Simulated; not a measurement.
The reference is PtS (space group P4_2/mmc, No. 131; a = 3.475 Å, c = 6.067 Å). Axes: x, y, z lie along a, b, c of the conventional cell.

Perturbation: the cell is compressed by 0.98 % along y with no lateral relaxation, atoms relaxed at fixed cell.

Levels (PAW): PBEsol (420 eV, no spin-orbit coupling); r2SCAN (500 eV, without spin-orbit coupling); HSE06 (420 eV, without spin-orbit coupling).

One geometry, relaxed with PBEsol, under each level:

```tsv
level	band gap	lowest conduction level above the VBM at special points	electron mass	pressure
PBEsol	0.52 eV	S 0.52 eV; X 1.15 eV; Y 1.18 eV; Z 1.47 eV	1.4 mₑ along x, 1.5 mₑ along y, 0.81 mₑ along z (at S)	1.39 GPa
r2SCAN	___	___	___	___
HSE06	1.84 eV	S 1.84 eV; X 2.25 eV; Y 2.28 eV; Γ 4.82 eV	–	–
```

Problem. Give the withheld r2SCAN results.

Solution. 
- r2SCAN, band gap: 0.88 eV
- r2SCAN, lowest conduction level above the VBM at special points: S 0.88 eV; X 1.55 eV; Y 1.58 eV; Z 1.75 eV
- r2SCAN, electron mass: 1.5 mₑ along x, 1.6 mₑ along y, 0.80 mₑ along z (at S)
- r2SCAN, pressure: 4.58 GPa

Single points use the geometry relaxed with PBEsol. Their cutoffs differ, which shifts pressures a little. HSE06 gaps are upper bounds (no full band path). With Pt present, leaving out spin-orbit coupling can change the band edges. The cells carry an imposed strain or load. Effective masses come from finite differences of ±0.01 Å⁻¹. Whether these cells are dynamically stable was not tested. Labels are those of the standard path for the cell's own space group.
